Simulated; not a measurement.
**Pressure series in MoTe2**

Consider MoTe$_{2}$ (space group P6_3/mmc, No. 194; a = 3.4340 Å, c = 13.3294 Å; layered, stacked along the Cartesian z axis).

Cell and atoms are relaxed at each pressure.

Level of theory: PBEsol-D3(BJ) (plane waves to 420 eV, PAW, scalar-relativistic without spin-orbit coupling).

Computed cases, in order: pressure −2 GPa; pressure −1 GPa; 0 GPa (base); pressure 3 GPa; pressure 5 GPa; pressure 7.5 GPa; pressure 10 GPa.

**Question.** Between which two neighbouring cases does the band gap open or close?

**Answer.** Between pressure 3 GPa (0.10 eV) and pressure 5 GPa (zero). The whole series: pressure −2 GPa: 0.52 eV; pressure −1 GPa: 0.42 eV; 0 GPa (base): 0.33 eV; pressure 3 GPa: 0.10 eV; pressure 5 GPa: zero; pressure 7.5 GPa: zero; pressure 10 GPa: zero.

The mesh was chosen for an insulator and is coarse for the gapless case. Spin-orbit coupling, missing from the scalar runs, can matter with Te. Load acts through the strain it causes; cell and atoms are relaxed under it. No phonon test of stability was made. No other phases were tried under pressure. The final runs are not spin-polarised. The zero or small gap of MoTe2 under pressure 3 GPa, MoTe2 under pressure 5 GPa, MoTe2 under pressure 7.5 GPa and MoTe2 under pressure 10 GPa can change with the level of theory.

The program is an electronic-structure code.
